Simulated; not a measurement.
Au on the 1x1 (0001) surface of corundum (cut with top plane Al), one in a 1x1 cell, energies for each (20.0 Å²). Energies are against an atom of fcc Au, without zero-point or thermal terms; each row is named by its start (#2, #3: further inequivalent places of a kind).

Host crystal: corundum, with a band gap (PBE, scalar-relativistic without spin-orbit coupling).

Level of theory: PBE (plane waves to 420 eV, PAW).

Set-up: 21 atoms, 6.7 Å thick at the start under the adsorbate (thin: gaps and levels are the slab's own); mesh 6x6x1; 0.01 eV smearing; dipole correction on; 9 atoms held, the rest relaxed; each run with such symmetry as its start has; spin-polarised, no spin-orbit, no U, no dispersion correction.

A negative adsorption energy means that the adsorbate is more stable on the surface than in its reference. Starts that drift may end in the same place. Heights count from the host atoms within 0.3 Å of the top one.

```json
[
 {"starting site": "top Al", "E_ads (eV)": "2.36", "height (Å)": "2.50", "nearest host atom (Å)": "Al 2.50", "bonded to": "Al", "change of the vacuum step (eV)": "-0.90", "lateral drift (Å)": "0.0", "moment (μB)": "0.0"},
 {"starting site": "top O", "E_ads (eV)": "2.32", "height (Å)": "2.08", "nearest host atom (Å)": "O 2.51", "bonded to": "Al", "change of the vacuum step (eV)": "-0.40", "lateral drift (Å)": "0.4", "moment (μB)": "0.0"},
 {"starting site": "over Al at depth 1.0 Å (the adsorbate is not bonded to the surface)", "E_ads (eV)": "2.67", "height (Å)": "1.99", "nearest host atom (Å)": "O 2.86", "bonded to": "none within bonding distance", "change of the vacuum step (eV)": "0.44", "lateral drift (Å)": "0.0", "moment (μB)": "0.0"},
 {"starting site": "over Al at depth 1.2 Å (the adsorbate is not bonded to the surface)", "E_ads (eV)": "2.60", "height (Å)": "1.89", "nearest host atom (Å)": "O 2.76", "bonded to": "none within bonding distance", "change of the vacuum step (eV)": "0.61", "lateral drift (Å)": "0.0", "moment (μB)": "0.0"},
 {"starting site": "hollow Al-O-O-O over O at depth 2.3 Å", "E_ads (eV)": "2.32", "height (Å)": "2.08", "nearest host atom (Å)": "O 2.51", "bonded to": "Al", "change of the vacuum step (eV)": "-0.39", "lateral drift (Å)": "1.2", "moment (μB)": "0.0"},
 {"starting site": "hollow Al-O-O-O over O at depth 2.3 Å #2", "E_ads (eV)": "2.32", "height (Å)": "2.07", "nearest host atom (Å)": "O 2.50", "bonded to": "Al", "change of the vacuum step (eV)": "-0.38", "lateral drift (Å)": "1.4", "moment (μB)": "0.0"},
 {"starting site": "bridge O-O (span 2.6 Å)", "E_ads (eV)": "2.32", "height (Å)": "2.08", "nearest host atom (Å)": "O 2.51", "bonded to": "Al", "change of the vacuum step (eV)": "-0.39", "lateral drift (Å)": "1.2", "moment (μB)": "0.0"}
]
```
